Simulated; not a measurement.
## BN: energy against strain

BN (layered hexagonal, P6_3/mmc, 8.997 Å³/atom at rest, c along z) under a strain ε along a direction in the basal plane (axis x), the other axes held. PBE-D3(BJ) in a plane-wave DFT program (PAW, default set), 420 eV, 15×15×5 Γ-centred mesh, Fermi-Dirac smearing 0.05 eV; ions are relaxed within the symmetry of each cell.

Here s stands for strain and y for E less E0.

| strain (%) | E less E0 (meV/atom) |
|---|---|
| -1.20 | 3.64 |
| -0.60 | 0.90 |
| 0.00 | 0.00 |
| 0.60 | 0.88 |
| 1.20 | 3.48 |
| 3.00 | ? |

Question: Using a parabola, estimate the missing y at s = 3.00 from the other rows, showing the fit.

Answer: Least squares gives y = 0.000 - 0.0567·s + 2.4722·s². Residuals (row less fit): 0.012, -0.024, 0.000, 0.024, -0.012; standard error 0.027 (degrees of freedom: 2). Twice the quadratic coefficient over the volume, 2 × 2.4722 meV × 10⁴ × 0.1602 / 8.997 Å³, is the elastic constant C11 = 881 ± 7 GPa. At the withheld row, y = 0.000 - 0.0567 × 3.0 + 2.4722 × 3.0² = 22.080 meV/atom. The calculation gives 21.06 meV/atom, 1.020 meV/atom below the prediction (4.8 % of the range of y in the table). The row lies outside the fitted rows, so this is an extrapolation. From the scatter of the fitted rows alone, a prediction at this place has a standard error of 0.173 meV/atom, so the miss is 5.9 times that.

One order more, fitted to all 11 runs of the series, follows each within 0.01, so the miss is the next term of a smooth law. Rows are the converged runs of the series near zero and its far end; series whose fitted rows scatter by over a few per cent of the range, as at a crossing or softening among them, aren't shown in this form. Most that stay on the fit to the last digits aren't either.
